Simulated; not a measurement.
A computed series for CaO: response to strain

Start from CaO in the rock salt structure (space group Fm-3m, No. 225).

```xyz
2
Lattice="0.0000 2.4154 2.4154 2.4154 0.0000 2.4154 2.4154 2.4154 0.0000" Properties=species:S:1:pos:R:3 pbc="T T T"
Ca     0.0000     0.0000     0.0000
O      2.4154     2.4154     2.4154
```

Cartesian axes are those of the cell as printed.

Strains are applied to the cell and any free atomic positions relax; under biaxial strain the out-of-plane vector relaxes too.

The values are results of DFT with PBE, PAW potentials and a 420 eV plane-wave cutoff, without spin-orbit coupling, not measurements.

| biaxial strain, plane normal [111], relaxed out of plane (%) | out-of-plane strain (%) |
|---|---|
| -2.5 | 1.33 |
| -2.08 | 1.11 |
| -1.67 | ? |
| -1.25 | 0.67 |
| -0.83 | 0.44 |
| -0.42 | 0.22 |
| 0 | 0.00 |

Fit ε⊥ = −νε + γε² (strains in %) to the rows shown and predict the withheld row.

Least squares on the printed values gives ν = 0.53 (the biaxial Poisson response) and γ = 0.000 (largest residual 0.00 %); this predicts 0.89 %, and the run gives 0.89 %, in agreement.

No phonon test of stability was made.
